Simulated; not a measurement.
# Response to strain in Ta

The reference is Ta in the bcc (W type) structure (space group Im-3m, No. 229; relaxed with 0.1 eV smearing).

```
Ta
1.0
   -1.62703     1.62703     1.62703
    1.62703    -1.62703     1.62703
    1.62703     1.62703    -1.62703
Ta
1
Cartesian
  0.00000   0.00000   0.00000
```

Cartesian axes are those of the cell as printed.

Strains are applied to the cell and any free atomic positions relax; under biaxial strain the out-of-plane vector relaxes too.

The values are results of DFT with LDA, PAW potentials and a 420 eV plane-wave cutoff, no SOC, not measurements.

Candidates:
(a) biaxial strain +1.00 %, plane normal [001], relaxed out of plane
(b) biaxial strain −1.00 %, plane normal [001], relaxed out of plane
(c) biaxial strain −0.50 %, plane normal [001], relaxed out of plane
(d) biaxial strain +1.50 %, plane normal [001], relaxed out of plane

Q: Order them by out-of-plane strain, highest first.

A: (b) biaxial strain −1.00 %, plane normal [001], relaxed out of plane (+1.18 %), (c) biaxial strain −0.50 %, plane normal [001], relaxed out of plane (+0.58 %), (a) biaxial strain +1.00 %, plane normal [001], relaxed out of plane (-1.16 %), (d) biaxial strain +1.50 %, plane normal [001], relaxed out of plane (-1.74 %)

Stability against distortions was not tested. The final runs are not spin-polarised.
